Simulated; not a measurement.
# A series of runs on a (100) slab of Pb (cut from a parent of space group no. 225; 4 atoms in the cell)

```xyz
4
Lattice="3.4688 0.0000 0.0000 -3.4688 3.4688 0.0000 0.0000 0.0000 23.4843" Properties=species:S:1:pos:R:3 pbc="T T T"
Pb     0.0000     0.0000    10.4948
Pb     1.7344     1.7344     8.0000
Pb     0.0000     0.0000    15.4843
Pb     1.7344     1.7344    12.9895
```

Base run A: PBE, self-consistent single point.

Its settings: basis.ecutwfc = 420 eV; kpoints.mp_grid.grid = 11 11 1; hamiltonian.xc = pbe; hamiltonian.pseudopotentials = {kind: paw} (the program's default PAW files); scf.occupations.method = cold; scf.occupations.width = 0.05 eV; efield.axis = 3; efield.dipole_correction = true.

The starting cell comes from a database of computed structures (which also holds hypothetical and non-ambient phases and stackings), without a prior relaxation at this level. The slab is cut from that crystal, and its faces are unrelaxed. Its lattice was rescaled in the plane by a random factor within 2.5 % of one.

ΔF is the free energy per atom less that of run A. Run A is not a converged reference: its k-mesh is still too coarse for this metal slab, and a 13 13 1 mesh lowers the free energy by about 11 meV/atom more and brings the largest force to about 0.39 eV/Å at small widths. The differences between meshes are sampling errors, of either sign. 

Run A gave: largest force (eV/Å) 0.529; TS (meV/atom) 0.5; k-points 21.

Runs:
- B: kpoints.mp_grid.grid, scf.occupations.width = 7 7 1, 0.03 eV
- C: kpoints.mp_grid.grid, scf.occupations.width = 7 7 1, 0.1 eV
- D: kpoints.mp_grid.grid, scf.occupations.width = 7 7 1, 0.3 eV
- E: kpoints.mp_grid.grid, scf.occupations.width = 9 9 1, 0.03 eV
- F: kpoints.mp_grid.grid, scf.occupations.width = 9 9 1, 0.1 eV
- G: kpoints.mp_grid.grid, scf.occupations.width = 9 9 1, 0.3 eV
- H: kpoints.mp_grid.grid, scf.occupations.width = 11 11 1, 0.03 eV
- I: kpoints.mp_grid.grid, scf.occupations.width = 11 11 1, 0.1 eV
- J: kpoints.mp_grid.grid, scf.occupations.width = 11 11 1, 0.3 eV
- K: kpoints.mp_grid.grid, scf.occupations.width = 13 13 1, 0.03 eV
- L: kpoints.mp_grid.grid, scf.occupations.width = 13 13 1, 0.1 eV
- M: kpoints.mp_grid.grid, scf.occupations.width = 13 13 1, 0.3 eV

**Question.** What does run J change against A?

**Answer.** The free energy hardly moves (within 1 meV/atom) and the largest force goes from 0.529 to 0.489 eV/Å.

**Question.** What does run D change against A?

**Answer.** The free energy falls by 20.1 meV/atom and the largest force goes from 0.529 to 0.410 eV/Å.

```
run  ΔF (meV/atom)  largest force (eV/Å)  TS (meV/atom)  k-points
---  -------------  --------------------  -------------  --------
A             0.00                 0.529            0.5        21
B            -16.2                 0.433            0.4        10
C            -16.9                 0.439            1.3        10
D            -20.1                 0.410            2.2        10
E             -9.6                 0.482            0.4        15
F            -10.8                 0.478            1.7        15
G            -10.6                 0.516           -4.3        15
H             0.13                 0.537            0.1        21
I            -0.39                 0.517            0.3        21
J             0.32                 0.489            0.2        21
K            -10.7                 0.385           -0.1        28
L            -11.0                 0.393            0.4        28
M            -12.0                 0.423            1.6        28
```

Keys are those of the program.
